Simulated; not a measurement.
# NbN under a change: Li interstitial (started 1.56 Å from the nearest host atom)

The reference is a 16-atom supercell of NbN in the rock salt structure (space group Fm-3m, No. 225; a = 4.4212 Å) at its relaxed geometry.

The change: a neutral Li interstitial (started 1.56 Å from the nearest host atom), atoms relaxed at fixed cell, starting from a slightly rattled geometry.

Calculations: plane-wave PAW DFT at the PBE level (unnamed code 420 eV), spin-orbit coupling left out, earlier PAW set. Settings: 7×7×7 k-points, 0.05 eV Fermi–Dirac smearing.

```tsv
quantity	base	changed	shift
pressure	0.1 GPa	13.6 GPa	+13.5 GPa
final site of the added atom	–	4 N at 1.80 Å (tetrahedral)	–
```

Final structure:

```
CELL_PARAMETERS angstrom
      0.00000     4.42117     4.42117
      4.42117     0.00000     4.42117
      4.42117     4.42117     0.00000
ATOMIC_POSITIONS crystal
  N  0.00155 0.99949 0.01612
  N  0.00153 0.99945 0.48534
  N  0.00145 0.46872 0.01606
  N  0.96623 0.50087 0.51768
  N  0.47075 0.99939 0.01618
  N  0.50296 0.96422 0.51756
  N  0.50302 0.50096 0.98085
  N  0.50313 0.50102 0.51767
  Nb 0.26033 0.25836 0.27491
  Nb 0.26044 0.25829 0.70888
  Nb 0.26041 0.69212 0.27506
  Nb 0.21557 0.75115 0.76793
  Nb 0.69421 0.25837 0.27498
  Nb 0.75326 0.21341 0.76786
  Nb 0.75339 0.75122 0.23012
  Nb 0.75317 0.75124 0.76766
  Li 0.11880 0.11677 0.13347
```

Cost of the whole job for the changed cell (relaxation, final SCF and bands): very roughly 70 core-minutes.

The cell is small, so the values are those of an ordered compound at a high defect concentration; dilute-limit values will differ. The final runs are not spin-polarised. The defect cell is not spin-polarised.
